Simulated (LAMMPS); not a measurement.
Surface tension of liquid Ni over temperature.

Method: classical MD, pair style meam, file Ni.meam; code LAMMPS.

| T (K) | surface tension | excess energy |
|---|---|---|
| 1730 | 0.87 ± 0.03 N/m | 1.7 J/m² |
| 1990 | 0.85 ± 0.04 N/m | 1.7 J/m² |
| 2330 | 0.62 ± 0.05 N/m | 1.6 J/m² |

The ± values are statistical; the model's systematic error is not in them.
